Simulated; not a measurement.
# W₃Si (model structure, started from the D03 type, Fm-3m, No. 225, 4 atoms in the cell): properties by level of theory

```json
[
 {"level (code)": "PBE", "lattice constant a (Å)": "6.243", "enthalpy of formation (eV/atom)": "0.190"},
 {"level (code)": "PBEsol", "lattice constant a (Å)": "6.187", "enthalpy of formation (eV/atom)": "0.144"},
 {"level (code)": "PBE-D3(BJ)", "lattice constant a (Å)": "6.189", "enthalpy of formation (eV/atom)": "0.139"}
]
```

The program's density-functional and Hartree–Fock values are scalar-relativistic unless marked +SOC, with PAW data made under PBE.

Static lattice: no zero-point or thermal effects.

A model structure was made by putting elements into a prototype or built by hand; it is no filed structure, need not be a known phase, and can be a saddle point held by its symmetry.

The program is a first-principles code.
